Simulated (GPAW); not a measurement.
Worked example: self-consistent single point of GeTe (R3m, 2 atoms in the cell) in GPAW.

Level of theory: LDA (Perdew-Wang 92), GPAW PAW datasets LDA (gpaw-data 1.0.1) (plane waves; GPAW).

```yaml
crystal:
  lattice:
    - [2.08926, 1.20623, 3.66983]
    - [-2.08926, 1.20623, 3.66983]
    - [0.00000, -2.41247, 3.66983]
  atoms:
    - { symbol: Ge, position: [0.99223, 0.99223, 0.99223] }
    - { symbol: Te, position: [0.52878, 0.52878, 0.52878] }
```

Reference input (self-consistent single point, DFT LDA (Perdew-Wang 92), plane waves, GPAW PAW datasets LDA (gpaw-data 1.0.1)): mode = pw; ecut = 550 eV; xc = LDA; kpts = 8 8 8; mesh shift (steps) = 0 0 0; occupations.name = methfessel-paxton; occupations.width = 0.01 eV; occupations.order = 0; nbands = -8; convergence.bands = -6; symmetry.symmorphic = false; symmetry.tolerance = 0.0005. This run's input differs from it in these lines:

```diff
@@ -18,2 +18,3 @@
             convergence={'bands': -6},
+            mixer={'beta': 0.2},
             symmetry={'symmorphic': False, 'tolerance': 0.0005},
```

Output (repeated stretches shortened):

```
     iter     time        total  log10-change:
                         energy   eigst   dens
iter:   1 --:--:--    -9.237116   +0.12
iter:   2 --:--:--    -9.229703   -0.84  -1.25
iter:   3 --:--:--    -9.218666   -2.39  -1.35
iter:   4 --:--:--    -9.217373   -3.79  -1.98
iter:   5 --:--:--    -9.217321c  -4.86  -2.53
iter:   6 --:--:--    -9.217296c  -5.37  -2.75
iter:   7 --:--:--    -9.217296c  -6.37  -3.41
iter:   8 --:--:--    -9.217296c  -6.97  -3.69
iter:   9 --:--:--    -9.217296c  -7.89c -4.37c
Converged after 9 iterations.

Dipole moment: (0.000000, -0.000000, 2.649638) |e|*Ang

Energy contributions relative to reference atoms: (reference = -241655.313858)

Kinetic:        +12.542858
Potential:      -12.884381
External:        +0.000000
XC:              -8.988389
Entropy (-ST):   -0.000000
Local:           +0.112616
SIC:             +0.000000
--------------------------
Free energy:     -9.217296
Extrapolated:    -9.217296

Showing only first 2 kpts
 Kpt  Band  Eigenvalues  Occupancy
  0     3      4.04338    2.00000
  0     4      4.04338    2.00000
  0     5      8.13507    0.00000
  0     6      8.87293    0.00000

  1     3      4.11428    2.00000
  1     4      4.78144    2.00000
  1     5      7.26713    0.00000
  1     6      7.66662    0.00000

Fermi level: 5.87504

Gap: 0.531 eV
Transition (v -> c):
   [... lines left out ...]
Direct/indirect transitions are different
Direct gap: 0.770 eV
Transition at: (s=0, k=44, n=4, [0.50, 0.00, 0.00])
Energy (eV): -9.217296

Forces in eV/Ang:
  0 Ge    0.00000   -0.00000    0.09322
  1 Te    0.00000    0.00000   -0.09689

Stress tensor:
     0.016457    -0.000000     0.000000
    -0.000000     0.016457     0.000000
     0.000000     0.000000     0.018841
Stress (GPa, Voigt): [ 2.6367  2.6367  3.0186  0.      0.     -0.    ]
```

The run converged in 9 iterations. GPAW prints stress with tension positive. Against the reference run the free energy is nearly the same (within 1 meV/atom), the pressure stays at -2.76 GPa, the largest force goes from 0.106 to 0.097 eV/Å and the gap on the mesh stays at 0.531 eV. Mixing changes only the path to self-consistency, so the shift in force is leftover error from the density's loose convergence, not physics: the forces on the two atoms should cancel, and don't quite. A tighter density threshold would bring the two runs together.

The starting cell comes from a database of computed structures (which also holds hypothetical and non-ambient phases and stackings), without a prior relaxation at this level. Its lattice was rescaled by a random factor within 2.5 % of one. Spin-orbit coupling is off.
